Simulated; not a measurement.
Partial pair distribution functions of a relaxed model of amorphous Al₁₂N₁₂Te₃₆, broadened by 0.06 Å; density 5.55 g/cm³. All values below come from PBE-D3(BJ), scalar-relativistic without spin-orbit coupling, PAW (unnamed code default set, large-core Te) (plane waves to 420 eV).

It comes from a melt-quench run on a machine-learned potential (CHGNet), relaxed afterwards by DFT. N atoms were pushed apart under 1.9 Å during the dynamics, to hinder bonds among them. The hot cell started wider than the set density and was brought back towards it in steps. It is the lowest in DFT energy of 3 quenches. It is a model cell: composition and starting density were chosen by hand, and all elements were melted together. The geometry includes D3(BJ) dispersion. Its density started from a set value of 5.19 and ended at 5.55 g/cm³. The simulated quench (nominally 120 K/ps over its main leg) is rapid and tends to freeze in more defects than a deposited or slowly cooled glass has. A cell of this size samples the disorder only roughly. The cell is not evenly mixed: Al and N have gathered in one layer, with mostly Te in the rest, which raises the Al-N, Al-Al and N-N peaks. Volume and shape were free in the relaxation. On a 2×2×2 Γ-centred mesh force components of up to 0.24 eV/Å stay, since the relaxation ran on one k-point at (1/4, 1/4, 1/4).

| r (Å) | g Te-Te | g Al-N | g Al-Al | g N-N |
|---|---|---|---|---|
| 1.55 | 0.00 | 0.01 | 0.00 | 0.00 |
| 1.65 | 0.00 | 0.88 | 0.00 | 0.00 |
| 1.75 | 0.00 | 12.28 | 0.00 | 0.00 |
| 1.85 | 0.00 | 35.72 | 0.00 | 0.00 |
| 1.95 | 0.00 | 16.95 | 0.00 | 0.00 |
| 2.05 | 0.00 | 3.86 | 0.00 | 0.00 |
| 2.15 | 0.00 | 1.53 | 0.00 | 0.00 |
| 2.25 | 0.00 | 0.46 | 0.00 | 0.00 |
| 2.35 | 0.00 | 0.01 | 0.03 | 0.00 |
| 2.45 | 0.00 | 0.00 | 0.89 | 0.09 |
| 2.55 | 0.00 | 0.00 | 1.56 | 2.44 |
| 2.65 | 0.02 | 0.00 | 0.72 | 7.06 |
| 2.75 | 0.43 | 0.00 | 2.82 | 4.01 |
| 2.85 | 1.64 | 0.00 | 3.49 | 2.50 |
| 2.95 | 2.39 | 0.00 | 5.28 | 8.55 |
| 3.05 | 2.03 | 0.16 | 5.23 | 12.50 |
| 3.15 | 1.35 | 1.68 | 6.00 | 9.02 |
| 3.25 | 1.43 | 1.58 | 5.12 | 3.59 |
| 3.35 | 1.22 | 1.41 | 2.58 | 1.56 |
| 3.45 | 1.07 | 1.40 | 1.67 | 0.17 |
| 3.55 | 0.99 | 2.38 | 1.70 | 0.00 |
| 3.65 | 0.75 | 2.24 | 0.33 | 0.00 |
| 3.75 | 1.20 | 1.07 | 0.01 | 0.23 |
| 3.85 | 1.41 | 1.03 | 0.00 | 0.75 |
| 3.95 | 1.23 | 1.71 | 0.00 | 0.23 |
| 4.05 | 1.42 | 1.07 | 0.00 | 0.63 |
| 4.15 | 1.36 | 0.52 | 0.00 | 0.30 |
| 4.25 | 1.46 | 1.16 | 0.04 | 0.01 |
| 4.35 | 1.59 | 2.05 | 0.48 | 0.01 |
| 4.45 | 1.53 | 2.42 | 0.34 | 0.37 |
| 4.55 | 1.41 | 2.90 | 0.12 | 1.04 |
| 4.65 | 1.05 | 2.91 | 1.24 | 0.29 |
| 4.75 | 0.93 | 2.13 | 1.53 | 0.48 |
| 4.85 | 0.98 | 1.05 | 0.97 | 0.38 |
| 4.95 | 0.75 | 0.55 | 2.07 | 0.83 |
| 5.05 | 0.48 | 0.24 | 1.72 | 1.78 |
| 5.15 | 0.51 | 0.42 | 1.07 | 1.22 |
| 5.25 | 0.49 | 0.20 | 0.86 | 1.09 |

Within 3.23 Å each Te has 2.17 Te neighbours on average.
